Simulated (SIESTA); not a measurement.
Short convergence ladders for PtSe₂ (P3m1, 3 atoms in the cell)

```xyz
3
Lattice="1.8594 -3.2206 0.0000 1.8594 3.2206 0.0000 0.0000 0.0000 5.0648" Properties=species:S:1:pos:R:3 pbc="T T T"
Pt     0.0000     0.0000     0.0500
Se     1.8594     1.0735     1.2915
Se     1.8594    -1.0735     3.7732
```

Base method: SIESTA with GGA PBE, numerical atomic orbitals TZP, PseudoDojo PBE standard norm-conserving potentials (rewritten from UPF to PSML).

Base settings: XC.functional = GGA; XC.authors = PBE; potentials = PseudoDojo PBE standard; PAO.BasisSize = TZP; PAO.EnergyShift = 0.01 Ry; MeshCutoff = 350 Ry; kgrid.MonkhorstPack = 3 3 2; OccupationFunction = FD; ElectronicTemperature = 0.01 eV; MaxSCFIterations = 150.

**The setting MeshCutoff (real-space grid)**

The second cell is the first with its lattice scaled by 0.98.

The k-mesh stays at the base's, so the ladder's end is converged at best in this setting alone.

Only quantities that move along the ladder and can be compared are tabulated.

```csv
MeshCutoff,free energy less the last step's (meV/atom),energy of the compressed cell less the first (meV/atom),pressure (GPa),largest difference of a force vector from the last step's (eV/Å)
158 Ry (172 Ry used),-36.01,71.76,11.15,0.039
245 Ry (248 Ry used),-20.34,114.22,10.89,0.011
298 Ry (314 Ry used),-9.97,119.73,10.73,0.006
525 Ry (559 Ry used),-1.18,118.80,10.65,0.004
700 Ry (777 Ry used),0.00,118.59,10.65,0.000
```

Coarsest MeshCutoff that holds the energy of the compressed cell less the first within 2 meV/atom of the last step, with all finer ones: 525 Ry (559 Ry used). The step at 298 Ry is within the tolerance too, but the base's 350 Ry is not: it gives 115.84 meV/atom (the TZP row of the basis ladder), so the agreement at 298 Ry is partly luck.

Coarsest tabulated MeshCutoff that holds the free energy within 5 meV/atom of the last step, with all finer ones: 525 Ry (559 Ry used); the step before is off by 10.0 meV/atom.

Coarsest MeshCutoff that holds the forces within 0.02 eV/Å of the last step, with all finer ones: 245 Ry (248 Ry used); the step before is off by 0.039 eV/Å.

**The setting basis size**

Level: DFT, GGA PBE, numerical atomic orbitals TZDP, PseudoDojo PBE standard norm-conserving potentials (rewritten from UPF to PSML).

Moved along: PAO.BasisSize.

The second cell is the first with its lattice scaled by 0.98.

The mesh stays at the base's, so the ladder's end is converged at best in this setting alone.

The sets are ordered by size and need not be nested.

Only quantities that move along the ladder and can be compared are tabulated.

| basis (functions) | energy of the compressed cell less the first (meV/atom) | pressure (GPa) | largest difference of a force vector from the last step's (eV/Å) |
|---|---|---|---|
| SZ (28) | 120.52 | 11.04 | 0.682 |
| SZP (41) | 112.62 | 10.18 | 0.048 |
| DZ (42) | 80.96 | 6.54 | 0.794 |
| DZP (55) | 115.68 | 10.69 | 0.093 |
| TZP (69) | 115.84 | 10.72 | 0.127 |
| TZDP (82) | 110.17 | 10.02 | 0.000 |

Coarsest basis (functions) that holds the pressure within 0.5 GPa: not settled: the last two steps still differ by 0.70 GPa, over half the tolerance, so the ladder does not show it.

Coarsest basis (functions) that holds the energy of the compressed cell less the first within 2 meV/atom: not settled: the last two steps still differ by 5.7 meV/atom, over half the tolerance, so the ladder does not show it.

Coarsest basis (functions) that holds the forces within 0.02 eV/Å: not settled: the last two steps still differ by 0.13 eV/Å, over half the tolerance, so the ladder does not show it.

On the base run: the starting cell has typed, rounded lattice constants, without a prior relaxation at this level. Its lattice was rescaled by up to half a per cent. One atom was moved a little off its site on purpose. Spin polarisation is off. Values carry the incompleteness of an atom-centred basis. In the base run, with a pressure of about 11 GPa the cell is away from its equilibrium volume at this level. In the base run, forces exceed 1 eV/Å. Without a gap this mesh is coarse (it stands for a supercell whose shortest vector is 10 Å).
